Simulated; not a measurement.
A frame of ab initio MD of molten IGZO (In₁₇Ga₁₇Zn₁₇O₆₇), 862 fs into this leg, kinetic temperature 2143 K, at a set volume. The leg lasts 0.9 ps and starts with fresh velocities, so the frame isn't in equilibrium. It is a model cell: composition and starting density were chosen by hand, and all elements were melted together. Formal charges leave 2 electrons over.

```
CELL_PARAMETERS angstrom
     11.67355     0.00000     0.00000
      0.00000    11.67355     0.00000
      0.00000     0.00000    11.67355
ATOMIC_POSITIONS crystal
  In 0.76150 0.76014 0.62931
  In 0.99353 0.88387 0.75469
  In 0.78829 0.90708 0.93868
  In 0.01371 0.46686 0.41555
  In 0.86285 0.72696 0.37741
  In 0.17667 0.89003 0.51050
  In 0.57830 0.59610 0.74095
  In 0.27100 0.59780 0.58109
  In 0.77254 0.65115 0.01744
  In 0.71581 0.12389 0.23677
  In 0.49875 0.77306 0.93895
  In 0.82511 0.37187 0.08187
  In 0.03199 0.63530 0.93598
  In 0.91480 0.01584 0.49002
  In 0.23826 0.11988 0.03236
  In 0.10145 0.33862 0.88577
  In 0.23102 0.14360 0.36712
  Ga 0.50197 0.34311 0.60523
  Ga 0.87672 0.24502 0.57421
  Ga 0.41707 0.18727 0.84514
  Ga 0.29036 0.79627 0.10015
  Ga 0.61478 0.80453 0.18163
  Ga 0.53532 0.65671 0.45759
  Ga 0.81116 0.19017 0.83878
  Ga 0.04008 0.62031 0.21646
  Ga 0.63829 0.14648 0.99896
  Ga 0.15220 0.38555 0.17352
  Ga 0.37603 0.43725 0.78753
  Ga 0.81437 0.47302 0.79447
  Ga 0.37952 0.06086 0.61264
  Ga 0.28376 0.89707 0.79574
  Ga 0.57012 0.39819 0.97246
  Ga 0.61903 0.93957 0.45339
  Ga 0.74172 0.46081 0.52700
  Zn 0.96505 0.13987 0.03747
  Zn 0.89935 0.95402 0.23008
  Zn 0.69462 0.45647 0.27609
  Zn 0.06359 0.95760 0.99861
  Zn 0.52453 0.59968 0.20516
  Zn 0.11448 0.91570 0.22154
  Zn 0.45897 0.83241 0.63400
  Zn 0.33427 0.39023 0.34940
  Zn 0.97281 0.22100 0.25811
  Zn 0.63853 0.13566 0.58871
  Zn 0.43002 0.91363 0.22958
  Zn 0.29129 0.63896 0.33810
  Zn 0.11293 0.13512 0.67006
  Zn 0.21382 0.35845 0.63021
  Zn 0.31710 0.52307 0.05884
  Zn 0.05268 0.67096 0.66988
  Zn 0.41574 0.20667 0.19758
  O  0.56892 0.79554 0.76569
  O  0.15565 0.53290 0.29092
  O  0.67766 0.78225 0.00365
  O  0.53041 0.42450 0.72165
  O  0.88215 0.05386 0.83842
  O  0.30158 0.86163 0.25935
  O  0.35326 0.04353 0.78420
  O  0.28583 0.56930 0.73610
  O  0.07245 0.52678 0.56961
  O  0.53851 0.01508 0.57456
  O  0.31336 0.89904 0.60544
  O  0.03617 0.29219 0.10945
  O  0.80465 0.28353 0.70511
  O  0.35499 0.40833 0.53510
  O  0.02856 0.04403 0.15539
  O  0.09213 0.74233 0.80929
  O  0.22313 0.92096 0.03032
  O  0.57277 0.18364 0.15449
  O  0.98725 0.77302 0.25941
  O  0.61995 0.26152 0.89925
  O  0.11648 0.46872 0.97943
  O  0.42560 0.55830 0.31942
  O  0.89363 0.60634 0.84122
  O  0.01501 0.16147 0.54126
  O  0.08604 0.12382 0.92604
  O  0.60481 0.36237 0.48709
  O  0.48097 0.89939 0.09236
  O  0.42585 0.19023 0.00000
  O  0.39455 0.24132 0.39346
  O  0.55153 0.78175 0.33781
  O  0.59822 0.02060 0.32637
  O  0.31271 0.40294 0.17975
  O  0.68177 0.03568 0.88349
  O  0.15401 0.67246 0.10284
  O  0.09805 0.29648 0.72931
  O  0.90264 0.56699 0.04363
  O  0.72041 0.55593 0.65247
  O  0.86041 0.07940 0.33233
  O  0.01605 0.83780 0.57290
  O  0.90741 0.56055 0.28427
  O  0.30554 0.30914 0.81802
  O  0.68937 0.50588 0.86980
  O  0.77943 0.31457 0.23430
  O  0.13465 0.96334 0.75288
  O  0.88071 0.66086 0.54481
  O  0.86664 0.38016 0.47781
  O  0.89037 0.34572 0.89701
  O  0.67525 0.66619 0.18336
  O  0.23602 0.12370 0.53481
  O  0.83512 0.84765 0.77612
  O  0.45137 0.61000 0.58290
  O  0.76927 0.15325 0.53440
  O  0.46253 0.20527 0.68347
  O  0.69401 0.59283 0.40600
  O  0.39892 0.66471 0.07677
  O  0.23194 0.72308 0.47989
  O  0.80531 0.14523 0.05110
  O  0.09854 0.29281 0.33606
  O  0.77304 0.87725 0.47573
  O  0.13572 0.99580 0.38202
  O  0.35392 0.79111 0.86494
  O  0.73244 0.92838 0.19108
  O  0.43311 0.46676 0.93730
  O  0.61615 0.78069 0.52314
  O  0.24125 0.16925 0.18921
  O  0.93543 0.88194 0.01825
  O  0.60117 0.42664 0.13730
```

Level of theory: PBE, scalar-relativistic without spin-orbit coupling (plane waves to 420 eV, PAW). Sampling: the zone centre alone; Fermi-Dirac width 0.1 eV; no spin polarisation.

Question: Predict the force on each atom.

Answer: 
```json
[
 {"atom": "In1", "Fx": "0.49", "Fy": "0.30", "Fz": "0.68"},
 {"atom": "In2", "Fx": "-1.18", "Fy": "0.63", "Fz": "0.04"},
 {"atom": "In3", "Fx": "-0.98", "Fy": "2.65", "Fz": "-0.82"},
 {"atom": "In4", "Fx": "-0.05", "Fy": "-0.33", "Fz": "-0.10"},
 {"atom": "In5", "Fx": "-1.31", "Fy": "-1.07", "Fz": "1.23"},
 {"atom": "In6", "Fx": "-1.85", "Fy": "-0.60", "Fz": "-0.82"},
 {"atom": "In7", "Fx": "-1.42", "Fy": "0.87", "Fz": "-0.01"},
 {"atom": "In8", "Fx": "0.12", "Fy": "-1.64", "Fz": "-2.34"},
 {"atom": "In9", "Fx": "-2.07", "Fy": "-0.76", "Fz": "-0.31"},
 {"atom": "In10", "Fx": "-0.87", "Fy": "-0.52", "Fz": "0.47"},
 {"atom": "In11", "Fx": "2.15", "Fy": "0.80", "Fz": "1.37"},
 {"atom": "In12", "Fx": "1.67", "Fy": "0.21", "Fz": "-2.36"},
 {"atom": "In13", "Fx": "2.42", "Fy": "-0.48", "Fz": "1.53"},
 {"atom": "In14", "Fx": "-0.58", "Fy": "-1.00", "Fz": "0.09"},
 {"atom": "In15", "Fx": "0.66", "Fy": "-0.96", "Fz": "-2.42"},
 {"atom": "In16", "Fx": "-0.81", "Fy": "-2.18", "Fz": "0.79"},
 {"atom": "In17", "Fx": "0.20", "Fy": "1.87", "Fz": "-0.85"},
 {"atom": "Ga18", "Fx": "-1.33", "Fy": "-1.44", "Fz": "-4.85"},
 {"atom": "Ga19", "Fx": "2.74", "Fy": "2.30", "Fz": "-0.09"},
 {"atom": "Ga20", "Fx": "-0.32", "Fy": "-0.13", "Fz": "-1.47"},
 {"atom": "Ga21", "Fx": "-0.27", "Fy": "-1.63", "Fz": "0.24"},
 {"atom": "Ga22", "Fx": "1.23", "Fy": "4.13", "Fz": "0.75"},
 {"atom": "Ga23", "Fx": "1.59", "Fy": "-0.19", "Fz": "-2.29"},
 {"atom": "Ga24", "Fx": "0.11", "Fy": "0.30", "Fz": "-0.26"},
 {"atom": "Ga25", "Fx": "0.04", "Fy": "1.85", "Fz": "-1.49"},
 {"atom": "Ga26", "Fx": "-0.67", "Fy": "-2.25", "Fz": "1.33"},
 {"atom": "Ga27", "Fx": "0.01", "Fy": "-0.97", "Fz": "0.86"},
 {"atom": "Ga28", "Fx": "0.43", "Fy": "3.08", "Fz": "0.22"},
 {"atom": "Ga29", "Fx": "2.36", "Fy": "-0.90", "Fz": "-0.64"},
 {"atom": "Ga30", "Fx": "-0.58", "Fy": "1.73", "Fz": "0.62"},
 {"atom": "Ga31", "Fx": "-2.72", "Fy": "3.01", "Fz": "-1.20"},
 {"atom": "Ga32", "Fx": "0.81", "Fy": "0.41", "Fz": "0.58"},
 {"atom": "Ga33", "Fx": "0.34", "Fy": "-2.30", "Fz": "-1.29"},
 {"atom": "Ga34", "Fx": "-2.36", "Fy": "1.06", "Fz": "-1.64"},
 {"atom": "Zn35", "Fx": "-0.55", "Fy": "0.72", "Fz": "-0.81"},
 {"atom": "Zn36", "Fx": "-1.11", "Fy": "-1.17", "Fz": "-1.59"},
 {"atom": "Zn37", "Fx": "0.01", "Fy": "0.57", "Fz": "1.08"},
 {"atom": "Zn38", "Fx": "1.37", "Fy": "0.02", "Fz": "-1.09"},
 {"atom": "Zn39", "Fx": "0.34", "Fy": "-0.54", "Fz": "-1.11"},
 {"atom": "Zn40", "Fx": "1.01", "Fy": "-0.25", "Fz": "1.52"},
 {"atom": "Zn41", "Fx": "2.16", "Fy": "-1.23", "Fz": "0.35"},
 {"atom": "Zn42", "Fx": "1.56", "Fy": "0.10", "Fz": "0.88"},
 {"atom": "Zn43", "Fx": "-0.43", "Fy": "-0.77", "Fz": "0.55"},
 {"atom": "Zn44", "Fx": "-3.38", "Fy": "0.59", "Fz": "1.83"},
 {"atom": "Zn45", "Fx": "4.40", "Fy": "3.00", "Fz": "3.42"},
 {"atom": "Zn46", "Fx": "-1.07", "Fy": "1.24", "Fz": "0.08"},
 {"atom": "Zn47", "Fx": "0.70", "Fy": "-0.61", "Fz": "0.77"},
 {"atom": "Zn48", "Fx": "0.44", "Fy": "0.03", "Fz": "-0.47"},
 {"atom": "Zn49", "Fx": "-0.02", "Fy": "-0.34", "Fz": "-0.40"},
 {"atom": "Zn50", "Fx": "-1.47", "Fy": "-1.51", "Fz": "-1.88"},
 {"atom": "Zn51", "Fx": "0.60", "Fy": "0.44", "Fz": "0.52"},
 {"atom": "O52", "Fx": "-0.02", "Fy": "-1.97", "Fz": "-0.46"},
 {"atom": "O53", "Fx": "-0.79", "Fy": "-0.57", "Fz": "0.26"},
 {"atom": "O54", "Fx": "-2.58", "Fy": "1.62", "Fz": "-1.25"},
 {"atom": "O55", "Fx": "-0.97", "Fy": "2.01", "Fz": "3.73"},
 {"atom": "O56", "Fx": "2.08", "Fy": "0.51", "Fz": "-0.64"},
 {"atom": "O57", "Fx": "-6.33", "Fy": "-2.93", "Fz": "0.33"},
 {"atom": "O58", "Fx": "0.44", "Fy": "0.38", "Fz": "-0.41"},
 {"atom": "O59", "Fx": "0.66", "Fy": "-2.59", "Fz": "5.10"},
 {"atom": "O60", "Fx": "1.83", "Fy": "0.22", "Fz": "0.90"},
 {"atom": "O61", "Fx": "-1.59", "Fy": "-1.12", "Fz": "0.19"},
 {"atom": "O62", "Fx": "3.00", "Fy": "0.57", "Fz": "2.21"},
 {"atom": "O63", "Fx": "-0.78", "Fy": "0.76", "Fz": "0.19"},
 {"atom": "O64", "Fx": "-0.54", "Fy": "1.51", "Fz": "1.44"},
 {"atom": "O65", "Fx": "-2.25", "Fy": "-0.10", "Fz": "1.07"},
 {"atom": "O66", "Fx": "0.24", "Fy": "-0.46", "Fz": "1.26"},
 {"atom": "O67", "Fx": "0.75", "Fy": "-0.39", "Fz": "-0.13"},
 {"atom": "O68", "Fx": "-0.19", "Fy": "0.93", "Fz": "-0.19"},
 {"atom": "O69", "Fx": "0.70", "Fy": "-0.42", "Fz": "-1.43"},
 {"atom": "O70", "Fx": "0.76", "Fy": "1.37", "Fz": "-0.04"},
 {"atom": "O71", "Fx": "0.07", "Fy": "1.77", "Fz": "-0.43"},
 {"atom": "O72", "Fx": "1.57", "Fy": "2.60", "Fz": "2.18"},
 {"atom": "O73", "Fx": "-0.04", "Fy": "-0.29", "Fz": "1.67"},
 {"atom": "O74", "Fx": "-1.24", "Fy": "-0.61", "Fz": "-2.89"},
 {"atom": "O75", "Fx": "-2.07", "Fy": "-0.18", "Fz": "0.15"},
 {"atom": "O76", "Fx": "1.72", "Fy": "0.82", "Fz": "0.50"},
 {"atom": "O77", "Fx": "1.45", "Fy": "0.48", "Fz": "0.88"},
 {"atom": "O78", "Fx": "2.14", "Fy": "-1.76", "Fz": "-3.52"},
 {"atom": "O79", "Fx": "-1.79", "Fy": "-0.94", "Fz": "-0.14"},
 {"atom": "O80", "Fx": "-1.00", "Fy": "-0.87", "Fz": "-2.50"},
 {"atom": "O81", "Fx": "-1.43", "Fy": "0.59", "Fz": "-1.59"},
 {"atom": "O82", "Fx": "-1.63", "Fy": "0.41", "Fz": "0.74"},
 {"atom": "O83", "Fx": "-1.02", "Fy": "-0.34", "Fz": "-0.79"},
 {"atom": "O84", "Fx": "-2.37", "Fy": "1.52", "Fz": "1.23"},
 {"atom": "O85", "Fx": "-0.23", "Fy": "0.45", "Fz": "-0.45"},
 {"atom": "O86", "Fx": "-0.21", "Fy": "-1.05", "Fz": "-3.63"},
 {"atom": "O87", "Fx": "3.03", "Fy": "-2.98", "Fz": "3.19"},
 {"atom": "O88", "Fx": "1.63", "Fy": "-0.71", "Fz": "0.36"},
 {"atom": "O89", "Fx": "1.57", "Fy": "1.23", "Fz": "-0.60"},
 {"atom": "O90", "Fx": "0.08", "Fy": "1.23", "Fz": "-0.12"},
 {"atom": "O91", "Fx": "0.88", "Fy": "-0.72", "Fz": "0.92"},
 {"atom": "O92", "Fx": "-1.14", "Fy": "-1.77", "Fz": "0.24"},
 {"atom": "O93", "Fx": "-3.42", "Fy": "0.70", "Fz": "3.38"},
 {"atom": "O94", "Fx": "0.92", "Fy": "-0.47", "Fz": "1.38"},
 {"atom": "O95", "Fx": "3.49", "Fy": "2.13", "Fz": "-0.26"},
 {"atom": "O96", "Fx": "0.64", "Fy": "0.01", "Fz": "-0.50"},
 {"atom": "O97", "Fx": "0.43", "Fy": "-0.55", "Fz": "0.59"},
 {"atom": "O98", "Fx": "-0.86", "Fy": "-0.12", "Fz": "0.91"},
 {"atom": "O99", "Fx": "0.81", "Fy": "-2.55", "Fz": "-0.61"},
 {"atom": "O100", "Fx": "1.93", "Fy": "-0.96", "Fz": "4.28"},
 {"atom": "O101", "Fx": "-2.63", "Fy": "-1.84", "Fz": "-1.41"},
 {"atom": "O102", "Fx": "1.56", "Fy": "1.47", "Fz": "-0.04"},
 {"atom": "O103", "Fx": "1.81", "Fy": "-2.68", "Fz": "-2.60"},
 {"atom": "O104", "Fx": "0.68", "Fy": "-0.70", "Fz": "-0.85"},
 {"atom": "O105", "Fx": "-0.54", "Fy": "-2.32", "Fz": "0.19"},
 {"atom": "O106", "Fx": "0.25", "Fy": "1.49", "Fz": "0.06"},
 {"atom": "O107", "Fx": "-0.02", "Fy": "0.14", "Fz": "-2.57"},
 {"atom": "O108", "Fx": "-1.21", "Fy": "1.38", "Fz": "0.72"},
 {"atom": "O109", "Fx": "0.17", "Fy": "1.46", "Fz": "0.10"},
 {"atom": "O110", "Fx": "2.66", "Fy": "2.00", "Fz": "-0.32"},
 {"atom": "O111", "Fx": "-1.45", "Fy": "-0.92", "Fz": "-1.58"},
 {"atom": "O112", "Fx": "-1.62", "Fy": "-1.37", "Fz": "0.06"},
 {"atom": "O113", "Fx": "0.85", "Fy": "-0.89", "Fz": "-0.87"},
 {"atom": "O114", "Fx": "0.01", "Fy": "0.68", "Fz": "0.14"},
 {"atom": "O115", "Fx": "-2.26", "Fy": "0.40", "Fz": "2.84"},
 {"atom": "O116", "Fx": "1.52", "Fy": "0.50", "Fz": "1.64"},
 {"atom": "O117", "Fx": "-0.63", "Fy": "-2.36", "Fz": "0.47"},
 {"atom": "O118", "Fx": "0.01", "Fy": "0.97", "Fz": "-1.84"}
]
```
(forces in eV/Å)
